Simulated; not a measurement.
Input and output of a self-consistent single point for KMnF3 (P1, 5 atoms in the cell) (unnamed code).

Computed with LDA (PW92), PAW files made with PBE (plane waves; the unnamed code).

The change in words: atoms moved at random. Reference geometry:
```xyz
5
Lattice="4.1827 0.0000 0.0000 0.0000 4.1827 0.0000 0.0000 0.0000 4.1827" Properties=species:S:1:pos:R:3 pbc="T T T"
K      2.0913     2.0913     2.0913
Mn     0.0000     0.0000     0.0000
F      2.0913     0.0000     0.0000
F      0.0000     2.0913     0.0000
F      0.0000     0.0000     2.0913
```
Moments meant for the start (each program seeds them in its own way; μB, in the order of the atoms K Mn F F F): 0.0 4.0 0.0 0.0 0.0.

Reference input (self-consistent single point, DFT, LDA (PW92), plane waves, PAW files made with PBE): basis.ecutwfc = 420 eV; kpoints.mp_grid.grid = 4 4 4; hamiltonian.xc = lda; hamiltonian.pseudopotentials = {kind: paw} (the program's default PAW files); magnetization.spin_polarized = true; scf.occupations.method = fermi_dirac; scf.occupations.width = 0.02 eV. This run's input differs from it in these lines:

Unnamed-code input:
```diff
@@ -6,7 +6,7 @@
   atoms:
-    - { symbol: K, position: [0.500000, 0.500000, 0.500000] }
-    - { symbol: Mn, position: [0.000000, 0.000000, 0.000000], spin: 4.0 }
-    - { symbol: F, position: [0.500000, 0.000000, 0.000000] }
-    - { symbol: F, position: [0.000000, 0.500000, 0.000000] }
-    - { symbol: F, position: [0.000000, 0.000000, 0.500000] }
+    - { symbol: K, position: [0.507248, 0.495407, 0.499866] }
+    - { symbol: Mn, position: [0.005285, -0.001799, 0.013575], spin: 4.0 }
+    - { symbol: F, position: [0.495502, 0.006931, -0.010013] }
+    - { symbol: F, position: [-0.011482, 0.506062, -0.002295] }
+    - { symbol: F, position: [0.003447, -0.006601, 0.498866] }
 basis:
```

Log, with long lists cut:

```
SCF iter   1: F=—  HF=-7730.716915 eV  |F-HF|=—  |Δ(HF+E_count)|=         —  Δρ=1.62e-1 (↑1.47e-1 ↓1.62e-1)  dr2=6.16e1  dr2_m=2.01e-1  M=4.086 μB ∫|m|=4.086 μB  β_m=0.30  ethr=3.10e-3  ⟨swp⟩=6.7  Hψ=9322  notcnv=0
Mixer restart at iter 1: flushing history
all-band conjugate gradients solve this SCF's bands
preconditioner: auto → Kerker (q_TF=auto, 2.516 Å⁻¹)
spin=Collinear: Kerker preconditioning applied to the charge; magnetization (m = ρ↑ − ρ↓) channel mixes plain (no charge-response kernel on spin).
   [... lines left out ...]
SCF iter  11: F=—  HF=-7722.527548 eV  |F-HF|=—  |Δ(HF+E_count)|=   7.78e-8  Δρ=1.40e-5 (↑1.40e-5 ↓1.18e-5)  dr2=2.74e-7  dr2_m=2.76e-9  M=5.000 μB ∫|m|=5.002 μB  β_m=0.75  ethr=1.49e-9  ⟨swp⟩=2.4  Hψ=3715  notcnv=0  defer=179
SCF iter  12: F=-7722.527548 eV  HF=-7722.527548 eV  |F-HF|=9.44e-9  |Δ(HF+E_count)|=   7.00e-8  Δρ=3.71e-6 (↑2.96e-6 ↓3.71e-6)  dr2=3.11e-8  dr2_m=5.09e-10  M=5.000 μB ∫|m|=5.002 μB  ethr=2.22e-10  ⟨swp⟩=8.4  Hψ=10280  notcnv=0
SCF 1 converged in 12 iterations: F = -7722.527548 eV  dr2 = 3.11e-8
Magnetization: 5.0000 μB (25.0000 up, 20.0000 down)
Absolute magnetization: 5.0024 μB (∫|ρ↑−ρ↓|, with the PAW one-centre terms)
Spin contamination: 0.0027 ħ² per cell (⟨S²⟩ above its minimum at these occupations)
Per-site moments (μB) at R_I (Å): [(0.0005109512955320426, 1.1940723663111708), (4.0602463182048085, 0.8373464911721888), (0.08459568996069014, 0.8469111187315631), (0.08465350644479458, 0.850048501632514), (0.08460195756176724, 0.8373464911721888)]
Free energy (F): -7722.527548 eV
Internal energy: -7722.527548 eV  (E = F + TS)
E sigma→0 (E₀):  -7722.527548 eV
Fermi energy:    7.664845 eV
--- Forces (eV/Å), atoms counted from 1 ---
  atom   1  K      0.00491765     0.01211741     0.06286058
  atom   2  Mn    -0.20186497     0.14482514    -0.39242518
   [... lines left out ...]
  atom   5  F     -0.02515221     0.05236022     0.24216902
--- Stress (GPa, compression-positive) ---
       -4.214829       0.048205      -0.034728
        0.048205      -4.261424       0.013139
       -0.034728       0.013139      -3.949738
  P = ⅓ Tr σ = -4.1420 GPa (-41.420 kbar)
  The stress holds the Pulay correction. Without it, at fixed plane waves, as pw.x and ABINIT print it: P = -4.6195 GPa
```

The run converged in 12 iterations. Against the reference run the free energy rises by 4.3 meV/atom, the pressure goes from -4.32 to -4.14 GPa, the largest force goes from 0.000 to 0.464 eV/Å, the gap on the mesh moves little (0.871 to 0.872 eV) and the size of the net moment stays at 1.00 μB/atom.

The starting cell comes from a database of computed structures (which also holds hypothetical and non-ambient phases and stackings), without a prior relaxation at this level. For this run, on top of that: atoms moved at random. With one magnetic atom in the cell only a parallel order is possible. With a pressure of about -4 GPa the cell is away from its equilibrium volume at this level. The unnamed code's pressure includes its estimate of the finite-basis (Pulay) stress.
